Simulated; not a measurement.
# Pressure series in CsPbCl3

Base system: CsPbCl$_{3}$ (space group Amm2, No. 38; a cell from a computed database, its experimental status unchecked).

```xyz
10
Lattice="5.7540 0.0000 0.0000 0.0000 5.5649 5.5650 0.0000 -5.5649 5.5650" Properties=species:S:1:pos:R:3 pbc="T T T"
Cs     2.8770     0.0000    11.0568
Cs     2.8770     0.0000     5.4626
Pb     0.0000    -2.7796     8.2671
Pb     0.0000     2.7796     8.2671
Cl     0.0000     2.1215     5.4843
Cl     0.0000    -2.1215     5.4843
Cl     2.8770     2.7851     8.2662
Cl     2.8770    -2.7851     8.2662
Cl     0.0000     0.0000     8.9380
Cl     0.0000     0.0000     2.0509
```

Cell and atoms are relaxed at each pressure.

Computed with r2SCAN, without spin-orbit coupling, earlier PAW set.

Computed cases, in order: pressure −1 GPa; 0 GPa (base); pressure 3 GPa; pressure 7 GPa; pressure 15 GPa; pressure 30 GPa; pressure 50 GPa; pressure 75 GPa.

Problem. Between which two neighbouring cases does the gap turn between direct and indirect?

Solution. Between pressure 3 GPa (2.36 eV, direct at Z) and pressure 7 GPa (2.33 eV, indirect, Z → T). The whole series: pressure −1 GPa: 2.81 eV, direct at Z; 0 GPa (base): 2.67 eV, direct at Z; pressure 3 GPa: 2.36 eV, direct at Z; pressure 7 GPa: 2.33 eV, indirect, Z → T; pressure 15 GPa: 1.20 eV, indirect, Z → T; pressure 30 GPa: 1.24 eV, indirect, Γ–Z (60 % along) → k = (0.167, -1/2, -1/2) in the run's primitive reciprocal basis; pressure 50 GPa: 0.81 eV, indirect, Γ → Y; pressure 75 GPa: 0.59 eV, indirect, Γ–Z (40 % along) → Y.

Spin-orbit coupling, missing from the scalar runs, can matter with Pb. Load acts through the strain it causes; cell and atoms are relaxed under it. Stability against distortions was not tested. No other phases were tried under pressure. This is not the structure that CsPbCl3 has at room temperature and ambient pressure.
